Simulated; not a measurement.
Structures of equal composition on the (100) surface of fcc Cu: a layer of Cr in place of the second plane; a layer of Cr in place of the third plane. The slabs share one bottom face, and each structure is named by its start. These are constructed structures in small cells; real faces may alloy, dewet or reconstruct in larger ones, and not all known structures of the face are among them. Slabs of about 9 Å with all that they carry, Fermi-Dirac smearing of 0.1 eV. Bottom of the slabs: a bare face, its two planes held. Relaxed from the named starts with such symmetry as they have, on meshes of like density; energies extrapolated to zero smearing; no spin-orbit coupling, no U. Both runs were spin-polarised and started with 3 μB on Cr, but lost the moments on all sites, so the energies compared are those of non-magnetic layers. Antiferromagnetic order within the Cr layer does not fit the 1x1 cell and was not tried; it could lie lower and change the ranking.

Computed with PBE (plane waves to 420 eV, PAW).

Task: Order them by energy per 1x1 cell (lowest first) at the level PBE.

Result: a layer of Cr in place of the third plane (0.000 eV [spin start, no net moment]), a layer of Cr in place of the second plane (0.107 eV [spin start, no net moment])
